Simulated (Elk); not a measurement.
## Elk run on BaCd2P2 (P-3m1, 5 atoms in the cell): self-consistent single point

Computed with LDA (PW92), all-electron FP-LAPW, Elk's shipped species files, default APW+lo basis run with Elk.

Input:

```
tasks
  0

swidth
  0.000367493

maxscl
  100

avec
    8.3054347499   -0.0000003831    0.0000000000
   -4.1527170432    7.1927176745    0.0000000000
    0.0000000000    0.0000000000   14.2532763025

atoms
  3
  'Ba.in'
  1
  0.0000000000  0.0000000000  0.0000000000    0.0 0.0 0.0
  'Cd.in'
  2
  0.6666666667  0.3333333333  0.3696900000    0.0 0.0 0.0
  0.3333333333  0.6666666667  0.6303100000    0.0 0.0 0.0
  'P.in'
  2
  0.6666666667  0.3333333333  0.7315700000    0.0 0.0 0.0
  0.3333333333  0.6666666667  0.2684300000    0.0 0.0 0.0

ngridk
  5 5 3
```

Output, abridged:

```
│ Elk code version 10.2.4 │

All units are atomic (Hartree, Bohr, etc.)

│ Ground-state run starting from atomic densities │

Lattice vectors :
   8.305434750     -0.3831000000E-06   0.000000000
  -4.152717043       7.192717674       0.000000000
   0.000000000       0.000000000       14.25327630

Unit cell volume      :    851.4714235
Brillouin zone volume :   0.2913194813

Muffin-tin inner radius fraction :   0.1000000000E-01

Nuclei treated as point charges

Species :    1 (Ba)
 parameters loaded from : Ba.in
 name : barium
 nuclear charge    :   -56.00000000
 electronic charge :    56.00000000
 atomic mass :    250331.8069
 muffin-tin radius :    2.800000000
 number of radial points in muffin-tin :    697
 atomic positions (lattice), magnetic fields (Cartesian) :
   1 :   0.00000000  0.00000000  0.00000000    0.00000000  0.00000000  0.00000000

Species :    2 (Cd)
 parameters loaded from : Cd.in
 name : cadmium
 nuclear charge    :   -48.00000000
 electronic charge :    48.00000000
 atomic mass :    204912.7175
 muffin-tin radius :    2.600000000
 number of radial points in muffin-tin :    597
 atomic positions (lattice), magnetic fields (Cartesian) :
   1 :  -0.33333333  0.33333333  0.36969000    0.00000000  0.00000000  0.00000000
   2 :   0.33333333 -0.33333333 -0.36969000    0.00000000  0.00000000  0.00000000

Species :    3 (P)
 parameters loaded from : P.in
 name : phosphorus
 nuclear charge    :   -15.00000000
 electronic charge :    15.00000000
 atomic mass :    56461.71226
 muffin-tin radius :    2.200000000
 number of radial points in muffin-tin :    397
 atomic positions (lattice), magnetic fields (Cartesian) :
   1 :  -0.33333333  0.33333333 -0.26843000    0.00000000  0.00000000  0.00000000
   2 :   0.33333333 -0.33333333  0.26843000    0.00000000  0.00000000  0.00000000

Total number of atoms per unit cell :    5

Spin treatment :
 spin-unpolarised

Number of Bravais lattice symmetries :   24
   [... lines left out ...]
Maximum |G| for potential and density :    12.00000000
 potential will be trimmed for |G| > 2 gkmax
Constant for pseudocharge density :    8
Radial integration step length :    4

G-vector grid sizes :     32    32    56
Number of G-vectors :    24811

Maximum angular momentum used for
 APW functions                      :    8
 outer part of muffin-tin           :    6
 inner part of muffin-tin           :    1

Total nuclear charge    :   -182.0000000
Total core charge       :    116.0000000
Total valence charge    :    66.00000000
Total excess charge     :    0.000000000
Total electronic charge :    182.0000000

Effective Wigner radius, rₛ :    1.037536443

Number of empty states         :   20
Total number of valence states :   53
Total number of core states    :  116

Total number of local-orbitals :   62

Exchange-correlation functional :      3     0     0
 Perdew-Wang/Ceperley-Alder, Phys. Rev. B 45, 13244 (1992)
 gradient requirement :    0
 local density approximation (LDA)

Smearing type :    3
 Fermi-Dirac
Smearing width :   0.3674930000E-03
Effective electronic temperature (K) :    116.0451112

Mixing type :    3
 Broyden mixing, J. Phys. A: Math. Gen. 17, L317 (1984)

Kohn-Sham potential initialised from atomic data
│ Self-consistent loop started │
│ Loop number : 1 │
 total energy                :     -19995.6752385
│ Loop number : 2 │
 total energy                :     -19996.1954832
RMS change in Kohn-Sham potential (target) :   0.1955017820     (  0.1000000000E-05)
Absolute change in total energy (target)   :   0.5202446660     (  0.1000000000E-03)
│ Loop number : 3 │
 total energy                :     -19997.3973243
RMS change in Kohn-Sham potential (target) :   0.1690835724     (  0.1000000000E-05)
Absolute change in total energy (target)   :    1.331902266     (  0.1000000000E-03)
│ Loop number : 4 │
 total energy                :     -19998.6564478
RMS change in Kohn-Sham potential (target) :   0.1199703793     (  0.1000000000E-05)
Absolute change in total energy (target)   :    1.592099078     (  0.1000000000E-03)
│ Loop number : 5 │
 total energy                :     -19998.3158261
RMS change in Kohn-Sham potential (target) :   0.7358068419E-01 (  0.1000000000E-05)
Absolute change in total energy (target)   :   0.5740310367E-01 (  0.1000000000E-03)
   [... lines left out ...]
Absolute change in total energy (target)   :   0.1426221667E-01 (  0.1000000000E-03)
│ Loop number : 13 │
 total energy                :     -19997.2510235
RMS change in Kohn-Sham potential (target) :   0.3074710139E-05 (  0.1000000000E-05)
Absolute change in total energy (target)   :   0.3196346333E-02 (  0.1000000000E-03)
│ Loop number : 14 │
 total energy                :     -19997.2510860
RMS change in Kohn-Sham potential (target) :   0.6136984488E-06 (  0.1000000000E-05)
Absolute change in total energy (target)   :   0.8616603591E-03 (  0.1000000000E-03)
│ Loop number : 15 │
 total energy                :     -19997.2511042
RMS change in Kohn-Sham potential (target) :   0.1221829019E-06 (  0.1000000000E-05)
Absolute change in total energy (target)   :   0.2335605350E-03 (  0.1000000000E-03)
│ Loop number : 16 │
 total energy                :     -19997.2511004
RMS change in Kohn-Sham potential (target) :   0.5638596298E-07 (  0.1000000000E-05)
Absolute change in total energy (target)   :   0.5463539856E-04 (  0.1000000000E-03)
Convergence targets achieved

│ Loop number : 17 │

Energies :
 Fermi                       :     0.205789486229
 sum of eigenvalues          :     -12097.5419763
 electron kinetic            :      21083.2637600
 core electron kinetic       :      20425.6649817
 Coulomb                     :     -40544.9330566
 Coulomb potential           :     -32470.7244296
 nuclear-nuclear             :     -1620.11887722
 electron-nuclear            :     -45378.9039292
 Hartree                     :      6454.08974981
 Madelung                    :     -24309.5708418
 xc potential                :     -710.081306706
 exchange                    :     -518.692569511
 correlation                 :     -16.8892340953
 electron entropic           :    -0.773528405049E-12
 total energy                :     -19997.2511002

Density of states at Fermi energy :   0.2714880163E-06
 (states/Hartree/unit cell)

Estimated indirect band gap :   0.2238979310E-01
 from k-point      1 to k-point      6
Estimated direct band gap   :   0.2331734697E-01
 at k-point      1

Charges :
 core                        :    116.0000000
 valence                     :    66.00000000
 interstitial                :    8.305799046
 muffin-tins (core leakage)
  species :    1 (Ba)
   atom    1                 :    53.71824726     (  0.5455844523E-05)
  species :    2 (Cd)
   atom    1                 :    46.69794582     (  0.2491897394E-03)
   atom    2                 :    46.69794582     (  0.2491897394E-03)
  species :    3 (P)
   atom    1                 :    13.29003103     (  0.3148187067E-03)
   atom    2                 :    13.29003103     (  0.3148187067E-03)
 total in muffin-tins        :    173.6942010
 total calculated charge     :    181.9888173
 total charge                :    182.0000000
 error                       :   0.1118273850E-01

│ Self-consistent loop stopped │
```

The run converged in 17 iterations. The count includes the last loop, which Elk runs after its targets are met.

The starting cell comes from a database of computed structures (which also holds hypothetical and non-ambient phases and stackings), without a prior relaxation at this level. Its lattice was rescaled by a random factor within 2.5 % of one. Values depend on the basis (sphere radii, cutoffs, local orbitals), which need not be converged. Another mesh or the band path of this cell gives a smaller gap, so this value is not converged in the mesh.

Cost on one core of a shared machine: roughly 30 s.
